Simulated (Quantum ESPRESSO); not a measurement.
Quantum ESPRESSO is run on AgF₂ (Pbca, 12 atoms in the cell), and the run fails. The aim is a self-consistent single point with DFT, PBEsol, plane waves, PSlibrary ultrasoft (PBE) pseudopotentials.

Input:

```fortran
&CONTROL
   calculation = 'scf'
   prefix = 'agf2'
   outdir = './tmp'
   pseudo_dir = './'
   tprnfor = .true.
   tstress = .true.
/
&SYSTEM
   ibrav = -12
   A = 5.150300000
   B = 5.618050000
   C = 5.737460003
   cosAC = -0.00003137277
   nat = 12
   ntyp = 2
   ecutwfc = 55
   ecutrho = 330
   occupations = 'smearing'
   smearing = 'fd'
   degauss = 0.0073499
   nspin = 2
   starting_magnetization(1) = 0.091
   input_dft = 'pbesol'
/
&ELECTRONS
   conv_thr = 1.0d-10
   mixing_beta = 0.5
/
ATOMIC_SPECIES
Ag   107.8682  Ag.pbe-n-rrkjus_psl.1.0.0.UPF
F     18.9984  F.pbe-n-rrkjus_psl.1.0.0.UPF
ATOMIC_POSITIONS {fractional}
Ag    2.575060000    0.000000000    2.868730000
Ag    2.575150000    2.809025000    0.000000000
Ag   -0.000090000    2.809025000    2.868730000
Ag    0.000000000    0.000000000    0.000000000
F     3.523310065    1.714179416    3.607313226
F     1.626809935    3.903870584    2.130146774
F     1.626719935    4.523204416    4.998876774
F     3.523400065    1.094845584    0.738583226
F     0.948360916    1.094677043    2.130146774
F     4.201759084    4.523372958    3.607313226
F     4.201849084    3.903702042    0.738583226
F     0.948270916    1.714347958    4.998876774
K_POINTS {automatic}
4 3 3  0 0 0
```

Output, abridged:

```
     This program is part of the open-source Quantum ESPRESSO suite
     for quantum simulation of materials; please cite

 %%%%%%%%%%%%%%%%%%%%%%%%%%%%%%%%%%%%%%%%%%%%%%%%%%%%%%%%%%%%%%%%%%%%%%%%%%%%%%
     Error in routine read_cards (1):
     unknown option for ATOMIC_POSITION: ATOMIC_POSITIONS {FRACTIONAL}
 %%%%%%%%%%%%%%%%%%%%%%%%%%%%%%%%%%%%%%%%%%%%%%%%%%%%%%%%%%%%%%%%%%%%%%%%%%%%%%

     stopping ...
```

Read the log: what does the program object to, and what is the fix?

The fault is a value that the program does not know. The key takes a closed list of words, and names differ between codes. To fix it, use the accepted word that fits the coordinates: they are in Å here, so `angstrom` (`crystal`, the word for fractional coordinates, would misplace the atoms). The program stopped before any SCF iteration.

An input that runs soundly differs in these lines (not the only fix; some lines may just follow from the change or write a value another way):
```diff
-ATOMIC_POSITIONS {fractional}
+ATOMIC_POSITIONS {angstrom}
```

With that input, the run converged in 21 iterations: free energy E − TS -9857.6210 eV; Fermi level (on the code's own zero) 4.72 eV; pressure -0.48 GPa; largest force (vector length) 0.021 eV/Å; size of the cell's spin moment 0.00 μB (DFT, PBEsol, plane waves, PSlibrary ultrasoft (PBE) pseudopotentials).

On the sound input: the starting cell comes from a database of computed structures (which also holds hypothetical and non-ambient phases and stackings), without a prior relaxation at this level. The starting moments, all parallel on Ag, vanished: the run ended non-magnetic. Real AgF₂ is an antiferromagnet, and no antiparallel start was tried, so this state and its missing gap should not be taken for the ground state's. The run gives no clean gap (levels at the Fermi energy touch, overlap or are partly filled at this smearing), which alone does not show that the compound is a metal. Without a gap this mesh is coarse (it stands for a supercell whose shortest vector is 17 Å).
